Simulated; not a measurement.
The reference is HfO$_{2}$ (space group Pca2_1, No. 29; a = 5.228 Å, b = 5.017 Å, c = 5.042 Å). Axes: x, y, z lie along a, b, c of the conventional cell.

Structures relaxed with the program, PBEsol, PAW, cutoff 420 eV, without spin-orbit coupling.

Base:

Simulated powder pattern, Cu Kα1, λ = 1.54056 Å (kinematic, ideal powder, no thermal factors, no anomalous dispersion; the 14 strongest lines at most, above 2 %, up to 2θ = 90°):

| 2θ (°) | I/Imax (%) | hkl |
|---|---|---|
| 30.37 | 100 | (111) |
| 34.27 | 13 | (200) |
| 35.59 | 15 | (002) |
| 35.76 | 13 | (020) |
| 50.24 | 14 | (202) |
| 50.37 | 13 | (220) |
| 51.34 | 15 | (022) |
| 53.77 | 4.2 | (221) |
| 58.97 | 12 | (311) |
| 60.71 | 16 | (113) |
| 60.95 | 15 | (131) |
| 63.19 | 10.0 | (222) |
| 81.84 | 4.4 | (313) |
| 83.56 | 5.4 | (133) |

Now apply this change: the cell is stretched by 1.77 % along y with no lateral relaxation, atoms relaxed at fixed cell.

**Question.** Where do the lines fall after the change?

**Answer.** 
Simulated powder pattern, Cu Kα1, λ = 1.54056 Å (kinematic, ideal powder, no thermal factors, no anomalous dispersion; the 14 strongest lines at most, above 2 %, up to 2θ = 90°):

| 2θ (°) | d (Å) | I/Imax (%) | hkl |
|---|---|---|---|
| 30.19 | 2.958 | 100 | (111) |
| 34.27 | 2.614 | 13 | (200) |
| 35.12 | 2.553 | 13 | (020) |
| 35.59 | 2.521 | 14 | (002) |
| 49.89 | 1.826 | 13 | (220) |
| 50.24 | 1.815 | 14 | (202) |
| 50.86 | 1.794 | 15 | (022) |
| 58.86 | 1.568 | 12 | (311) |
| 59.98 | 1.541 | 15 | (131) |
| 60.60 | 1.527 | 16 | (113) |
| 62.77 | 1.479 | 10 | (222) |
| 81.20 | 1.184 | 4.1 | (331) |
| 81.74 | 1.177 | 4.5 | (313) |
| 82.72 | 1.166 | 5.5 | (133) |

The indices refer to the base's conventional cell; one index is shown for lines that coincide.

The changed cell carries an imposed strain; the base cell is relaxed. Stability against distortions was not tested. This is not the structure that HfO2 has at room temperature and ambient pressure.
